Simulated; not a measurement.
A bare Ta wire along [100], 9 atoms a period, off equilibrium:

```
CELL_PARAMETERS angstrom
     18.00000     0.00000     0.00000
      0.00000    18.00000     0.00000
      0.00000     0.00000     3.31000
ATOMIC_POSITIONS crystal
  Ta 0.31611 0.50000 0.00000
  Ta 0.40806 0.40806 0.50000
  Ta 0.40806 0.59194 0.50000
  Ta 0.50000 0.31611 0.00000
  Ta 0.50000 0.50000 0.00000
  Ta 0.50000 0.68389 0.00000
  Ta 0.59194 0.40806 0.50000
  Ta 0.59194 0.59194 0.50000
  Ta 0.68389 0.50000 0.00000
```

Computed with PBE (plane waves to 420 eV, PAW). Mesh 1×1×20. No spin polarisation, so a magnetic state wasn't tested. One-dimensional cell, images about 11 Å apart. An idealised model, cut from the bulk lattice. Values not marked SOC lack spin–orbit coupling. Fermi–Dirac width 0.05 eV.

Q: What forces act on the atoms (eV/Å, in the order given)?

A: 
```tsv
atom	Fx	Fy	Fz
Ta1	1.897	0.000	0.000
Ta2	0.354	0.354	0.000
Ta3	0.354	-0.354	0.000
Ta4	0.000	1.897	0.000
Ta5	0.000	0.000	0.000
Ta6	0.000	-1.897	0.000
Ta7	-0.354	0.354	0.000
Ta8	-0.354	-0.354	0.000
Ta9	-1.897	0.000	0.000
```
